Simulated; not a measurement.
Base system: Ti in the hcp (Mg type) structure (space group P6_3/mmc, No. 194).

```xyz
2
Lattice="2.9389 0.0000 0.0000 -1.4694 2.5451 0.0000 0.0000 0.0000 4.6500" Properties=species:S:1:pos:R:3 pbc="T T T"
Ti     0.0000     1.6967     3.4875
Ti     1.4694     0.8484     1.1625
```

The other end (x = 1) is Hf in the hcp (Mg type) structure (space group P6_3/mmc, No. 194): 22.53 Å³/atom, gap zero.

Computed with plane-wave PAW DFT at the PBE level (unnamed code 420 eV), scalar-relativistic without spin-orbit coupling, earlier PAW set.

Base values:

The shortest interatomic distance comes out as 2.878 Å.

Modification: Hf replaces 25.0 % of the Ti, ordered in a cell of 8 atoms (starting symmetry Pmm2) and fully relaxed.

Starting cell:

```xyz
8
Lattice="-3.0096 0.0000 0.0000 0.0000 0.0000 -4.7619 0.0000 -10.4255 0.0000" Properties=species:S:1:pos:R:3 pbc="T T T"
Hf     0.0000    -8.6879    -1.1905
Hf    -1.5048    -6.0815    -1.1905
Ti    -3.0096    -3.4752    -1.1905
Ti    -1.5048    -0.8688    -1.1905
Ti    -1.5048    -9.5567    -3.5714
Ti     0.0000    -6.9503    -3.5714
Ti    -1.5048    -4.3439    -3.5714
Ti    -3.0096    -1.7376    -3.5714
```

Q: How does this affect the shortest interatomic distance and mixing energy?

A: The shortest interatomic distance grows by 0.006 Å (2.878 Å → 2.884 Å); the mixing energy is +0.04 eV/atom (to 0.01 eV only: unlike meshes or grids).

These are small ordered cells, not random alloys; other orderings at the same x differ. Whether these cells are dynamically stable was not tested. The final runs are not spin-polarised.
